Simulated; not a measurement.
Starting geometry of a relaxation of a model of amorphous Si24O53Ta2, as a machine-learned potential (CHGNet) left it. It is a model cell: composition and starting density were chosen by hand, and all elements were melted together.

```xyz
79
Lattice="10.5686 0.0000 0.0000 0.0000 10.5686 0.0000 0.0000 0.0000 10.5686" Properties=species:S:1:pos:R:3 pbc="T T T"
Si    10.3798    10.1705     9.6030
Si     6.3895     0.3008     3.1769
Si     3.6554    10.0936     7.5688
Si     6.2542     9.1075    10.2778
Si     3.0839     4.5817     3.2787
Si     1.3558     0.5973     6.1094
Si     8.9508     8.1867     0.5921
Si     2.4837     5.6118     0.3121
Si     8.7364     4.4106     3.0874
Si     6.8265     3.2577     7.3454
Si     7.8830     1.1479     9.3198
Si     9.3099     9.4229     3.1056
Si     9.7811     4.3802     7.3907
Si     6.2162     9.4758     5.8670
Si     2.7641     2.2869     8.2850
Si     6.0098     3.3606     4.2484
Si     1.7341     0.1318     3.0589
Si     9.0780     7.1119     8.2552
Si     9.1944     9.5484     6.1516
Si     4.4466     4.7563     8.4915
Si     3.9738     9.8041     1.5376
Si     1.5726     1.7388     0.4464
Si     2.3786     8.6806     9.8242
Si     6.0890     7.2461     7.7364
O      7.6679    10.1309     6.2575
O      3.4256     3.6883     7.7330
O      0.1984    10.1672     2.8400
O      2.3691     9.9794     6.5705
O     10.3696     0.1180     6.2415
O      5.0220    10.1331     6.7245
O      5.1806     0.2776     2.0369
O     10.0364     5.9702     7.6237
O      9.5976     9.6570     0.3485
O      2.7984     9.8636     0.3365
O      8.7625     4.6046     1.4391
O      7.3474     8.2046     0.4843
O      3.7179     0.9606     8.3549
O      8.4674     2.3382    10.2983
O      6.0489     3.2637     5.8922
O      2.3840     7.2328    10.5608
O      6.8030     0.0899    10.0411
O      2.1854     1.1787     1.8454
O      1.7407     0.8571     4.5306
O      0.3298     2.6255     1.0655
O      6.3352     1.8494     3.6986
O      0.8854     8.9993     9.1719
O      3.1144     5.2984     1.8106
O      0.7834     0.8035     9.9832
O      2.4669     2.5608     9.9095
O      7.9618    10.3988     2.8104
O      6.1828     7.8735     6.2224
O      7.1669     1.8007     7.9952
O      9.3664     8.4302     7.3351
O      0.9607     4.9934     0.1601
O      2.9746     9.5819     2.8656
O      9.4158     7.2462     9.8756
O     10.2004     3.6336     8.7636
O      9.1613     0.2502     8.7188
O      3.4320     8.8256     8.5813
O      8.2413     4.0230     7.0221
O      4.8385     6.1901     7.7707
O      9.7417     5.5829     3.7781
O      4.9656     8.8002     0.6768
O      1.9191     3.3855     3.3257
O      3.7088     5.0894     9.8996
O      5.9172     9.7757     4.3010
O      7.5404     6.5739     8.0861
O      2.2027     5.5363     4.3404
O      5.8992     3.9807     8.4968
O      9.7250     3.1690     3.5653
O      1.6163     1.8587     7.1600
O      0.2115     4.0033     6.1444
O      5.9843     8.4670     8.8094
O      9.3078     8.8958     4.6524
O      9.2781     8.0387     2.1888
O      7.2063     4.3305     3.6517
O      4.5593     4.0019     3.7582
Ta     0.5721     4.3621     4.3388
Ta     9.8706     3.7780     0.0921
```

The numbers are results of PBE, scalar-relativistic without spin-orbit coupling (plane waves to 420 eV, PAW), not measurements. Sampling: the zone centre alone; Fermi-Dirac width 0.02 eV; no spin polarisation. The cell may change its shape at fixed volume.

Cut-offs for bonds: Si-Si 2.60 Å, Si-O 1.90 Å, Si-Ta 2.78 Å, O-O 1.58 Å, O-Ta 2.60 Å, Ta-Ta 3.12 Å. Two cations that share two anions don't count as bonded, nor two that share one unless they lie closer than Si-Si 2.38 Å, Si-Ta 2.71 Å, Ta-Ta 3.04 Å.

Task: What does the relaxation do?

Result: The energy falls by 13 meV/atom in 11 steps, and the largest force component goes from 0.57 to 0.021 eV/Å. The calculation finished and met its thresholds. Stress components of up to 0.7 GPa stay. Mean coordination at one set of cut-offs (metal atoms count anions alone where O, N, F or Cl are present): Si 4.00 to 4.00, O 2.00 to 2.00, Ta 5.00 to 5.00.

Task: How do the atoms move (Å, apart from the cell's own change and a common shift)?

Result: 
```
atom     dx     dy     dz
----  -----  -----  -----
O68    0.32  -0.05  -0.02
O72    0.12   0.27   0.11
O62    0.25   0.00  -0.17
O73   -0.14  -0.19   0.06
O61   -0.04  -0.10  -0.20
O34   -0.12  -0.14   0.11
Ta78   0.16   0.13   0.04
O36   -0.16  -0.12   0.05
O70    0.09   0.07   0.17
O77    0.12  -0.11  -0.12
O41   -0.04  -0.17  -0.09
O47    0.17   0.06  -0.07
O35    0.06  -0.18   0.01
Si5    0.17  -0.02  -0.07
O30    0.07   0.11   0.13
O51   -0.12   0.14   0.00
O66   -0.10   0.14   0.05
O59   -0.05   0.16   0.06
Ta79   0.04  -0.16   0.06
O38    0.02  -0.16   0.04
O39   -0.02  -0.17  -0.02
O76    0.14   0.00   0.09
O44    0.03  -0.17   0.02
Si4   -0.10  -0.13   0.02
Si9    0.15  -0.04   0.03
Si13   0.01   0.15   0.04
O63   -0.11  -0.02   0.11
O56   -0.12  -0.03   0.09
O42    0.14   0.00  -0.04
O33   -0.14  -0.05  -0.03
O32   -0.04   0.11   0.09
O40   -0.06  -0.07  -0.11
Si3   -0.01   0.14   0.04
O54    0.03  -0.11   0.09
O55   -0.03   0.08   0.11
Si7   -0.13  -0.04   0.03
O74   -0.14  -0.03   0.02
O57   -0.04   0.13   0.04
O45    0.10   0.02  -0.09
O75   -0.12   0.02   0.05
O43    0.07   0.09  -0.05
Si16   0.08  -0.09  -0.03
O28    0.01   0.12  -0.01
O65   -0.01   0.04  -0.11
O64    0.01   0.10  -0.06
Si14  -0.05   0.09   0.04
O48    0.08  -0.08   0.00
O26   -0.04   0.00  -0.10
O67   -0.09   0.01  -0.05
O37    0.00   0.10  -0.01
O46   -0.10   0.02   0.03
Si23  -0.09  -0.02   0.03
Si20  -0.01  -0.03  -0.09
O53   -0.05   0.04   0.07
Si24  -0.08  -0.01  -0.04
Si11  -0.01  -0.08  -0.03
O29    0.00  -0.03  -0.07
Si18  -0.06   0.02   0.05
Si12  -0.07   0.00   0.00
O31    0.03   0.00  -0.06
Si8    0.05   0.00  -0.05
O60    0.00   0.06  -0.04
O71   -0.03  -0.01  -0.06
O52   -0.03   0.04   0.05
Si21  -0.04  -0.02   0.05
Si6    0.03   0.04  -0.04
Si2    0.02   0.05  -0.02
O49    0.04   0.03  -0.03
O25    0.02   0.04   0.03
Si17   0.03   0.04   0.00
O58    0.02   0.04  -0.03
O69   -0.02  -0.01  -0.05
Si19  -0.04  -0.02   0.01
Si22   0.04  -0.03   0.00
Si15  -0.01   0.00  -0.04
Si1   -0.03  -0.01  -0.01
Si10  -0.02  -0.03   0.00
O27   -0.01   0.01   0.00
O50   -0.01   0.00  -0.01
```
